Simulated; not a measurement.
Consider the following.

```xyz
2
Lattice="0.0000 3.0982 3.1602 3.0982 0.0000 3.1602 3.0982 3.0982 0.0000" Properties=species:S:1:pos:R:3 pbc="T T T"
Cd     0.0000     0.0000     0.0000
Se     1.5491     1.5491     1.5801
```

No spin polarisation.

Method: PBE (plane waves to 420 eV, PAW, scalar-relativistic without spin-orbit coupling). k-mesh 9×9×9 (Γ-centred); smearing 0.05 eV (Fermi–Dirac).

Task: Predict the electron mass.

Result: 0.052 mₑ along z, 0.047 mₑ across (at Γ).

Task: What is the computed gap character?

Result: Direct at Γ.

Task: Predict the band gap.

Result: 0.43 eV.

The cells carry an imposed strain or load. Masses are band curvatures over ±0.01 Å⁻¹ around the edge. Stability against distortions was not tested. The cell was made from CdSe in the zinc blende structure (space group F-43m, No. 216) by this change: uniaxial strain ε_zz = +2.00 %.

The program is a first-principles code.
